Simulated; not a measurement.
Base system: InBi in the zinc blende structure (space group F-43m, No. 216; a = 6.722 Å; a cell from a computed database, its experimental status unchecked; relaxed with 0.1 eV smearing). Axes: x, y, z lie along the cube axes.

Calculations: plane-wave PAW DFT at the PBEsol level (unnamed code 420 eV), no spin-orbit coupling, earlier PAW set.

Now apply this change: the cell is compressed by 0.39 % along x with no lateral relaxation, atoms relaxed at fixed cell.

Q: How does this affect the stress?

A: The stress (xx, yy, zz, yz, xz, xy; compression positive) comes out as (0.2, 0.1, 0.1, 0.0, 0.0, 0.0) GPa.

The cells carry an imposed strain or load. Stability against distortions was not tested.
